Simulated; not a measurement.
The starting structures come from a database of crystals and need not be the phases stable at ambient conditions.

# Evanescent states of SrGe(HO2)2 (I-42d, 16 atoms a cell, 11.4 Å³ an atom, -3 GPa at this level) along the normal of (100)

These are r2SCAN (plane waves, PAW) values and carry that method's errors.

The gap is the functional's own. No spin-orbit coupling. Mid-gap values are those at the computed energy nearest the middle.

Energies count from the valence-band top; κ is the least over a 6×4 mesh across the current.

```
E (eV)  κ (1/Å)  where
------  -------  -----
0.12      0.182      Γ
0.34      0.247      Γ
0.57      0.287      Γ
0.81      0.315      Γ
1.03      0.336      Γ
1.26      0.350      Γ
1.50      0.361      Γ
1.73      0.367      Γ
1.96      0.371      Γ
2.19      0.371      Γ
2.42      0.369      Γ
2.65      0.364      Γ
2.88      0.357      Γ
3.10      0.346      Γ
3.33      0.333      Γ
3.56      0.315      Γ
3.79      0.293      Γ
4.03      0.266      Γ
4.25      0.230      Γ
4.49      0.182      Γ
4.71      0.102      Γ
```

Question: How thick must the barrier be to attenuate the transmission by 10^6 when the electrodes' Fermi level lies at 1.03 eV, and what attenuation does that film give at 1.26 eV?

Answer: d = 6 ln 10 / (2 × 0.336) = 20.6 Å. At 1.26 eV it gives 6 × 0.350/0.336, a little over 6 decades.
